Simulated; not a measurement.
**The (0001) surface of MoP in its 1x1 cell (cut with top plane Mo, bottom plane P), outermost plane spacing 1.60 Å in the ideal cut**

Calculation: PBE (plane waves to 420 eV, PAW).

Set-up: 12 atoms, Mo6P6, 17.6 Å thick at the start; mesh 13x13x1; 0.1 eV smearing; dipole correction on; all atoms relaxed; symmetry of the start imposed; no spin, no spin-orbit, no U.

* **surface energy (mean of two unlike faces)**: 2.77 J/m²
* **surface energy before relaxation (mean of two unlike faces)**: 2.95 J/m²
* **work function of the top face**: 4.13 eV
* **energy released by relaxation**: 0.20 eV
* **cost**: about 80 core-seconds (a rough figure)
